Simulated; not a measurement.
**(CdS)6/(LiBr)6 rock salt (001) superlattice on BaO (CdS held in this type, which need not be the stable form)**

A (001) superlattice of 6 layers of CdS and 6 of LiBr (both in the rock salt type), in-plane lattice that of BaO; the cell holds Cd6S6Li6Br6 (CdS held in this type, which need not be the stable form).

Level of theory: PBE (plane waves to 420 eV, PAW). No spin–orbit coupling; PBE gaps are too small against experiment. Its k-point mesh 8×8×1, Fermi–Dirac width 0.01 eV.

| Property | Value |
|---|---|
| period | 32.89 Å |
| in-plane lattice vector | 3.941 Å |
| strain of bulk CdS held on this lattice, in plane and along the normal | +1.43 %, then -1.15 % |
| strain of bulk LiBr held on this lattice, in plane and along the normal | +1.16 %, then -0.93 % |
| PBE gap of the superlattice over the mesh and listed points off it | 0.51 eV |
| band offsets | not given, since the middle of a layer isn't like its bulk (the averaged potential bends, or planes rumple or pair) |

```yaml
crystal:
  lattice:
    - [3.94120, 0.00000, 0.00000]
    - [0.00000, 3.94120, 0.00000]
    - [0.00000, 0.00000, 32.89410]
  atoms:
    - { symbol: Cd, position: [0.00000, 0.00000, 0.00419] }
    - { symbol: S, position: [0.50000, 0.50000, 0.00090] }
    - { symbol: Cd, position: [0.50000, 0.50000, 0.08330] }
    - { symbol: S, position: [0.00000, 0.00000, 0.08500] }
    - { symbol: Cd, position: [0.00000, 0.00000, 0.16764] }
    - { symbol: S, position: [0.50000, 0.50000, 0.16671] }
    - { symbol: Cd, position: [0.50000, 0.50000, 0.24903] }
    - { symbol: S, position: [0.00000, 0.00000, 0.24996] }
    - { symbol: Cd, position: [0.00000, 0.00000, 0.33336] }
    - { symbol: S, position: [0.50000, 0.50000, 0.33167] }
    - { symbol: Cd, position: [0.50000, 0.50000, 0.41248] }
    - { symbol: S, position: [0.00000, 0.00000, 0.41576] }
    - { symbol: Li, position: [0.00000, 0.00000, 0.49548] }
    - { symbol: Br, position: [0.50000, 0.50000, 0.50120] }
    - { symbol: Li, position: [0.50000, 0.50000, 0.58547] }
    - { symbol: Br, position: [0.00000, 0.00000, 0.58349] }
    - { symbol: Li, position: [0.00000, 0.00000, 0.66610] }
    - { symbol: Br, position: [0.50000, 0.50000, 0.66704] }
    - { symbol: Li, position: [0.50000, 0.50000, 0.75056] }
    - { symbol: Br, position: [0.00000, 0.00000, 0.74962] }
    - { symbol: Li, position: [0.00000, 0.00000, 0.83120] }
    - { symbol: Br, position: [0.50000, 0.50000, 0.83317] }
    - { symbol: Li, position: [0.50000, 0.50000, 0.92118] }
    - { symbol: Br, position: [0.00000, 0.00000, 0.91546] }
```
